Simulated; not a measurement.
Start from Mg in the hcp (Mg type) structure (space group P6_3/mmc, No. 194; relaxed with 0.1 eV smearing).

```xyz
2
Lattice="3.1952 0.0000 0.0000 -1.5976 2.7671 0.0000 0.0000 0.0000 5.1966" Properties=species:S:1:pos:R:3 pbc="T T T"
Mg     1.5976     0.9224     3.8974
Mg     0.0000     1.8448     1.2991
```

Cartesian axes are those of the cell as printed.

Computed with PBE (PAW, without spin-orbit coupling).

For the base:

- Shortest interatomic distance: 3.187 Å
- Pressure: 0.0 GPa

The change: the cell is stretched by 0.50 % along x with no lateral relaxation; the atoms relax in the strained cell.

Question: Predict the new shortest interatomic distance, energy relative to the base and pressure.

Answer: The shortest interatomic distance stays 3.187 Å; the energy is nearly the same; the pressure (mean of the normal stresses, compression positive) goes from zero to -0.2 GPa.

Whether these cells are dynamically stable was not tested.
